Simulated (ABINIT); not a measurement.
# Worked example: self-consistent single point of KTl₂GaF₆ (Fm-3m, 10 atoms in the cell) in ABINIT

Method of the run: PBEsol, norm-conserving pseudopotentials (PseudoDojo nc-sr-04 PBEsol standard) (plane waves; ABINIT).

This input was run:

```
# KTl2GaF6, PseudoDojo nc-sr-04 PBEsol standard
pp_dirpath "./"
pseudos "K.upf, Tl.upf, Ga.upf, F.upf"
acell 6.3262934524 6.3262934524 6.3262934524 Angstrom
rprim
         0.0000000000    0.7071067812    0.7071067812
         0.7071067812    0.0000000000    0.7071067812
         0.7071067812    0.7071067812    0.0000000000
natom 10
ntypat 4
znucl 19 81 31 9
typat 1 2 2 3 4 4 4 4 4 4
xred
         0.5000000000    0.5000000000    0.5000000000
         0.2500000000    0.2500000000    0.2500000000
         0.7500000000    0.7500000000    0.7500000000
         0.0000000000    0.0000000000    0.0000000000
         0.7845900000    0.2154100000    0.2154100000
         0.2154100000    0.7845900000    0.7845900000
         0.2154100000    0.7845900000    0.2154100000
         0.7845900000    0.2154100000    0.7845900000
         0.2154100000    0.2154100000    0.7845900000
         0.7845900000    0.7845900000    0.2154100000
ecut 84 Ry
ixc -116133
occopt 1
nband 49
kptopt 1
ngkpt 3 3 3
nshiftk 1
shiftk 0 0 0
nstep 50
toldfe 1.0e-09
diemac 4
prtwf 0
prtden 0
enunit 2
```

The program printed (abridged):

```
 Symmetries : space group Fm -3 m (#225); Bravais cF (face-center cubic)

 -outvars: echo values of preprocessed input variables --------
            acell      1.1954962061E+01  1.1954962061E+01  1.1954962061E+01 Bohr
           diemac      4.00000000E+00
             ecut      4.20000000E+01 Hartree
           enunit           2
              ixc     -116133
         kptrlatt        3    0    0      0    3    0      0    0    3
          kptrlen      3.58648862E+01
            natom          10
            nband          49
            ngfft          72      72      72
             nkpt           4
            nstep          50
             nsym          48
           ntypat           4
            rprim      0.0000000000E+00  7.0710678120E-01  7.0710678120E-01
                       7.0710678120E-01  0.0000000000E+00  7.0710678120E-01
                       7.0710678120E-01  7.0710678120E-01  0.0000000000E+00
          spgroup         225
           toldfe      1.00000000E-09 Hartree
            typat      1  2  2  3  4  4  4  4  4  4
             xred      5.0000000000E-01  5.0000000000E-01  5.0000000000E-01
                       2.5000000000E-01  2.5000000000E-01  2.5000000000E-01
                       7.5000000000E-01  7.5000000000E-01  7.5000000000E-01
                       0.0000000000E+00  0.0000000000E+00  0.0000000000E+00
                       7.8459000000E-01  2.1541000000E-01  2.1541000000E-01
                       2.1541000000E-01  7.8459000000E-01  7.8459000000E-01
                       2.1541000000E-01  7.8459000000E-01  2.1541000000E-01
                       7.8459000000E-01  2.1541000000E-01  7.8459000000E-01
                       2.1541000000E-01  2.1541000000E-01  7.8459000000E-01
                       7.8459000000E-01  7.8459000000E-01  2.1541000000E-01
            znucl       19.00000   81.00000   31.00000    9.00000

== DATASET  1 ==================================================================

 Real(R)+Recip(G) space primitive vectors, cartesian coordinates (Bohr,Bohr^-1):
 R(1)=  0.0000000  8.4534347  8.4534347  G(1)= -0.0591476  0.0591476  0.0591476
 R(2)=  8.4534347  0.0000000  8.4534347  G(2)=  0.0591476 -0.0591476  0.0591476
 R(3)=  8.4534347  8.4534347  0.0000000  G(3)=  0.0591476  0.0591476 -0.0591476
 Unit cell volume ucvol=  1.2081743E+03 bohr^3
 Angles (23,13,12)=  6.00000000E+01  6.00000000E+01  6.00000000E+01 degrees

 getcut: wavevector=  0.0000  0.0000  0.0000  ngfft=  72  72  72
         ecut(hartree)=     42.000   => boxcut(ratio)=   2.06440

12 -116133 2 -1 2250                          pspcod,pspxc,lmax,lloc,mmax
     nproj     2     2     2

12 -116133 2 -1 2008                          pspcod,pspxc,lmax,lloc,mmax
     nproj     2     2     2

12 -116133 2 -1 1902                          pspcod,pspxc,lmax,lloc,mmax
     nproj     2     2     2

12 -116133 2 -1 832                           pspcod,pspxc,lmax,lloc,mmax
     nproj     2     2     1

   1.23040015E+04                                ecore*ucvol(ha*bohr**3)

_setup2: Arith. and geom. avg. npw (full set) are   15698.704   15698.701

--- !BeginCycle
solver: {iscf: 7, nstep: 50, nline: 4, wfoptalg: 0, }
tolerances: {toldfe: 1.00E-09, }
...

     iter   Etot(hartree)      deltaE(h)  residm     vres2
 ETOT  1  -355.35746614064    -3.554E+02 3.779E-01 1.225E+05
 ETOT  2  -332.58613428972     2.277E+01 3.775E-01 5.852E+05
 ETOT  3  -369.46890369873    -3.688E+01 2.402E-01 4.805E+04
 ETOT  4  -374.40176229844    -4.933E+00 1.940E-01 1.251E+04
 ETOT  5  -374.70868994775    -3.069E-01 6.440E-02 1.124E+04
 ETOT  6  -374.81081035975    -1.021E-01 5.317E-03 9.912E+03
   [... 9 lines left out ...]
 ETOT 16  -375.42850790768    -8.826E-06 4.605E-03 8.024E-03
 ETOT 17  -375.42850861024    -7.026E-07 3.704E-03 7.046E-05
 ETOT 18  -375.42850861682    -6.578E-09 4.980E-03 3.027E-06
 ETOT 19  -375.42850861713    -3.162E-10 8.852E-04 2.406E-07
 ETOT 20  -375.42850861711     1.808E-11 6.838E-04 6.619E-09

 At SCF step   20, etot is converged :
  for the second time, diff in etot=  1.808E-11 < toldfe=  1.000E-09

 Cartesian components of stress tensor (hartree/bohr^3)
  sigma(1 1)=  9.52937822E-05  sigma(3 2)=  0.00000000E+00
  sigma(2 2)=  9.52937822E-05  sigma(3 1)=  0.00000000E+00
  sigma(3 3)=  9.52937822E-05  sigma(2 1)=  0.00000000E+00

 ----iterations are completed or convergence reached----

 reduced coordinates (array xred) for   10 atoms
       0.500000000000      0.500000000000      0.500000000000
       0.250000000000      0.250000000000      0.250000000000
       0.750000000000      0.750000000000      0.750000000000
       0.000000000000      0.000000000000      0.000000000000
       0.784590000000      0.215410000000      0.215410000000
       0.215410000000      0.784590000000      0.784590000000
       0.215410000000      0.784590000000      0.215410000000
       0.784590000000      0.215410000000      0.784590000000
       0.215410000000      0.215410000000      0.784590000000
       0.784590000000      0.784590000000      0.215410000000
 cartesian forces (eV/Angstrom) at end:
    1     -0.00000000000000    -0.00000000000000     0.00000000000000
    2     -0.00000000000000    -0.00000000000000     0.00000000000000
    3     -0.00000000000000    -0.00000000000000     0.00000000000000
    4     -0.00000000000000    -0.00000000000000     0.00000000000000
    5     -0.21037224659457     0.00000000000000    -0.00000000000000
    6      0.21037224659457    -0.00000000000000     0.00000000000000
    7      0.00000000000000    -0.21037224659457    -0.00000000000000
    8     -0.00000000000000     0.21037224659457     0.00000000000000
    9     -0.00000000000000    -0.00000000000000    -0.21037224659457
   10     -0.00000000000000    -0.00000000000000     0.21037224659457
 frms,max,avg= 9.4081329E-02 2.1037225E-01   0.000E+00  0.000E+00  0.000E+00 e/A
 length scales= 11.954962061304 11.954962061304 11.954962061304 bohr
              =  6.326293452400  6.326293452400  6.326293452400 angstroms
 Fermi (or HOMO) energy (hartree) =  -0.01261   Average Vxc (hartree)=  -0.34818
 Eigenvalues (hartree) for nkpt=   4  k points:
 kpt#   1, nband= 49, wtk=  0.03704, kpt=  0.0000  0.0000  0.0000 (reduced coord)
  -0.95465   -0.75717   -0.73928   -0.73928   -0.73928   -0.73586   -0.73586   -0.42826
  -0.42826   -0.42826   -0.42559   -0.42559   -0.35383   -0.35383   -0.35383   -0.30986
  -0.30986   -0.30846   -0.30846   -0.30846   -0.30826   -0.30826   -0.30826   -0.30738
  -0.30738   -0.18970   -0.11158   -0.11158   -0.11158   -0.09948   -0.08984   -0.08984
  -0.08984   -0.06890   -0.05093   -0.05093   -0.04758   -0.04758   -0.04758   -0.04631
  -0.04631   -0.04631   -0.02751   -0.02751   -0.02751    0.22321    0.22321    0.22321
   0.25886
 prteigrs : prtvol=0 or 1, do not print more k-points.

 Fermi (or HOMO) energy (eV) =  -0.34317   Average Vxc (eV)=  -9.47439
 Eigenvalues (   eV  ) for nkpt=   4  k points:
 kpt#   1, nband= 49, wtk=  0.03704, kpt=  0.0000  0.0000  0.0000 (reduced coord)
 -25.97745  -20.60374  -20.11672  -20.11672  -20.11672  -20.02378  -20.02378  -11.65363
 -11.65363  -11.65363  -11.58083  -11.58083   -9.62834   -9.62834   -9.62834   -8.43184
  -8.43184   -8.39358   -8.39358   -8.39358   -8.38813   -8.38813   -8.38813   -8.36429
  -8.36429   -5.16206   -3.03624   -3.03624   -3.03624   -2.70689   -2.44473   -2.44473
  -2.44473   -1.87480   -1.38596   -1.38596   -1.29470   -1.29470   -1.29470   -1.26028
  -1.26028   -1.26028   -0.74850   -0.74850   -0.74850    6.07384    6.07384    6.07384
   7.04385
 prteigrs : prtvol=0 or 1, do not print more k-points.

--- !EnergyTerms
comment             : Components of total free energy in Hartree
kinetic             :  2.33207910597649E+02
hartree             :  1.13467784147888E+02
xc                  : -9.76329581627277E+01
Ewald energy        : -2.25231687177240E+02
psp_core            :  1.01839618875546E+01
local_psp           : -3.38117299119429E+02
non_local_psp       : -7.13062207908087E+01
total_energy        : -3.75428508617114E+02
total_energy_eV     : -1.02159292599676E+04
band_energy         : -2.61604521052531E+01
...

-Cartesian components of stress tensor (GPa)         [Pressure= -2.8036E+00 GPa]
- sigma(1 1)=  2.80363940E+00  sigma(3 2)=  0.00000000E+00
- sigma(2 2)=  2.80363940E+00  sigma(3 1)=  0.00000000E+00
- sigma(3 3)=  2.80363940E+00  sigma(2 1)=  0.00000000E+00

 Calculation completed.
```

The run converged in 20 iterations.

The starting cell comes from a database of computed structures (which also holds hypothetical and non-ambient phases and stackings), without a prior relaxation at this level.

Cost on one core of a shared machine: roughly 8 min.
